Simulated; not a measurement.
**YN: energy against strain**

YN (rock salt, Fm-3m, 14.759 Å³/atom at rest) under an equal strain ε in the (001) plane with the normal axis free, as in a coherent film. PBE in a plane-wave DFT program (PAW, default set), 420 eV, 12×12×12 Γ-centred mesh, Fermi-Dirac smearing 0.05 eV; ions are relaxed within the symmetry of each cell.

Here s stands for strain and y for E less E0.

```
strain (%)  E less E0 (meV/atom)
----------  --------------------
-1.50                       7.80
-1.00                       3.40
-0.50                       0.85
0.00                        0.00
0.50                        0.81
1.00                        3.13
1.50                        6.88
3.00                           ?
```

**Question.** Using a parabola, estimate the missing y at s = 3.00 from the other rows, showing the fit.

**Answer.** Least squares gives y = 0.009 - 0.2386·s + 3.2581·s². Residuals (row less fit): 0.102, -0.106, -0.093, -0.009, 0.106, 0.101, -0.102; standard error 0.125 (degrees of freedom: 4). Twice the quadratic coefficient over the volume, 2 × 3.2581 meV × 10⁴ × 0.1602 / 14.759 Å³, is twice the biaxial elastic modulus of this plane = 707 ± 12 GPa. At the withheld row, y = 0.009 - 0.2386 × 3.0 + 3.2581 × 3.0² = 28.616 meV/atom. The calculation gives 25.94 meV/atom, 2.676 meV/atom below the prediction (10.3 % of the range of y in the table). The row lies outside the fitted rows, so this is an extrapolation. From the scatter of the fitted rows alone, a prediction at this place has a standard error of 0.477 meV/atom, so the miss is 5.6 times that.

One order more, fitted to all 13 runs of the series, follows each within 0.03, so the miss is the next term of a smooth law. Rows are the converged runs of the series near zero and its far end; series whose fitted rows scatter by over a few per cent of the range, as at a crossing or softening among them, aren't shown in this form. Most that stay on the fit to the last digits aren't either.
